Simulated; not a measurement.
The reference is KTaO$_{3}$ in the cubic perovskite structure (space group Pm-3m, No. 221; a = 4.0232 Å). Axes: x, y, z lie along the cube axes.

Calculations: PBE, no spin-orbit coupling, earlier PAW set.

One thing is altered: tensor shear ε_xz = +3.87 % (engineering shear γ = 0.0774), atoms relaxed at fixed cell.

Task: Predict the stress tensor and what it implies for the stiffness.

Result: Stress of the strained cell less that of the base (GPa, compression positive):
```
   0.26    0.00   -7.74
   0.00    0.17    0.00
  -7.74    0.00    0.26
```

Then −Δσ/γ with γ = 2ε = 0.0774 gives secant stiffness values (nonlinear terms included at this strain): C55 ≈ 100 GPa.

As a check, the harmonic strain energy −½ V₀ Δσ:ε is 24 meV/atom; the computed energy rise is 24 meV/atom.

Stability against distortions was not tested.
